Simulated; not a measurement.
Base system: Si in the diamond structure (space group Fd-3m, No. 227).

```yaml
crystal:
  lattice:
    - [0.00000, 2.71688, 2.71688]
    - [2.71688, 0.00000, 2.71688]
    - [2.71688, 2.71688, 0.00000]
  atoms:
    - { symbol: Si, position: [0.50000, 0.50000, 0.50000] }
    - { symbol: Si, position: [0.75000, 0.75000, 0.75000] }
```

Cartesian axes are those of the cell as printed.

Method: PBEsol (plane waves to 420 eV, PAW, spin-orbit coupling left out).

It is then changed as follows: the cell is compressed by 0.77 % along y with no lateral relaxation; the atoms relax in the strained cell.

Question: Predict the stress tensor and what it implies for the stiffness.

Answer: Stress of the strained cell less that of the base (GPa, compression positive):
```
   0.50    0.00    0.00
   0.00    1.21    0.00
   0.00    0.00    0.50
```

Then −Δσ_ii/ε with ε = -0.0077 gives relaxed-ion elastic constants: C22 ≈ 157 GPa, C12 ≈ 64 GPa and C23 ≈ 64 GPa.

No phonon test of stability was made.

The program is a quantum-chemistry and plane-wave code.
